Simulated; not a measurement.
Response to strain in CdS

Start from CdS in the zinc blende structure (space group F-43m, No. 216).

```
CELL_PARAMETERS angstrom
      0.00000     2.93884     2.93884
      2.93884     0.00000     2.93884
      2.93884     2.93884     0.00000
ATOMIC_POSITIONS crystal
  Cd 0.00000 0.00000 0.00000
  S  0.25000 0.25000 0.25000
```

Cartesian axes are those of the cell as printed.

Strains are applied to the cell and any free atomic positions relax.

Method: r2SCAN, PAW, cutoff 500 eV, without spin-orbit coupling.

Candidates:
(a) uniaxial strain ε_zz = −2.00 %
(b) uniaxial strain ε_zz = −2.50 %
(c) uniaxial strain ε_zz = −1.50 %
(d) uniaxial strain ε_zz = −1.00 %

Notes on the quantities. energy relative to the base: free energy F.

Q: Order them by energy relative to the base, highest first.

A: (b) uniaxial strain ε_zz = −2.50 % (+3.7 meV/atom), (a) uniaxial strain ε_zz = −2.00 % (+2.4 meV/atom), (c) uniaxial strain ε_zz = −1.50 % (+1.3 meV/atom), (d) uniaxial strain ε_zz = −1.00 % (+0.6 meV/atom)

No phonon test of stability was made.
